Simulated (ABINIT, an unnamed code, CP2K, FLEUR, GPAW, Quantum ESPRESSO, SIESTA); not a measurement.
## Code comparison for a (001) slab of Hf (cut from a parent of space group no. 194; 4 atoms in the cell)

Self-consistent single point, at a second geometry (lattice scaled in the plane by 0.98). First geometry:

```
Hf
1.0
    3.24250     0.00000     0.00000
   -1.62125     2.80809     0.00000
    0.00000     0.00000    19.56760
Hf
4
Direct
  0.33333   0.66667   0.30663
  0.66667   0.33333   0.43554
  0.33333   0.66667   0.56446
  0.66667   0.33333   0.69337
```

Shared settings, as the unnamed code writes them: kpoints.mp_grid.grid = 9 9 1; scf.occupations.method = gaussian; scf.occupations.width = 0.05 eV. Potentials and cutoffs stand in the table.

```tsv
code	model	ΔF from the first geometry (meV/atom)	largest force (eV/Å)	cutoff
unnamed code	PBE, PAW files	-22.7	0.816	default
GPAW	PBE, GPAW PAW datasets PBE (gpaw-data 1.0.1)	-21.3	0.824	600 eV
FLEUR	PBE, all-electron FLAPW (FLEUR, film geometry), scalar-relativistic valence	–	0.814	Kmax 3.8 1/bohr
SIESTA	GGA PBE, numerical atomic orbitals TZP, PseudoDojo PBE standard norm-conserving potentials (rewritten from UPF to PSML)	-39.0	0.825	grid 400 Ry
CP2K	PBE, GPW, DZVP-MOLOPT-SR-GTH basis, GTH-PBE potentials (GTH_POTENTIALS)	-15.1	0.947	grid 500 Ry
ABINIT	PBE, norm-conserving pseudopotentials (PseudoDojo nc-sr-05 PBE standard)	-22.8	0.819	789 eV
Quantum ESPRESSO	PBE, SSSP 1.1.2 efficiency (PBE) pseudopotentials	-22.7	0.819	60 Ry
```

Size of the force on each atom (eV/Å): Sizes of forces hide their directions.

```csv
code,Hf1,Hf2,Hf3,Hf4
unnamed code,0.517,0.816,0.816,0.517
GPAW,0.505,0.824,0.824,0.505
FLEUR,0.510,0.814,0.814,0.510
SIESTA,0.661,0.825,0.825,0.661
CP2K,0.492,0.947,0.947,0.492
ABINIT,0.517,0.819,0.819,0.517
Quantum ESPRESSO,0.517,0.819,0.819,0.517
```

A dash marks a value that a program does not give, or that is left out as unsure.

On the unnamed code's run: spin-orbit coupling is off.

The spread over the programs that give each value: ΔF from the first geometry within 23.9 meV/atom; largest force within 0.133 eV/Å.

SIESTA and CP2K use small atom-centred bases, whose incompleteness enters pressures, forces and empty levels differently from a plane-wave cutoff. FLEUR treats all electrons, but the usual bases taken here (sphere radii, linearisation, local orbitals, empty states) were not tested for convergence, so the values are no reference for the others. In the force vectors, SIESTA (by 0.144) and CP2K (by 0.127) lie more than 0.08 eV/Å from the median of the plane-wave programs.

The starting cell comes from a database of computed structures (which also holds hypothetical and non-ambient phases and stackings), without a prior relaxation at this level. The slab is cut from that crystal, and its faces are unrelaxed. Its lattice was rescaled in the plane by a random factor within 2.5 % of one. For this run, on top of that: lattice scaled in the plane by 0.98.

Left out of this page: Elk (not drawn, or without a comparable value).

Keys are those of the unnamed code.
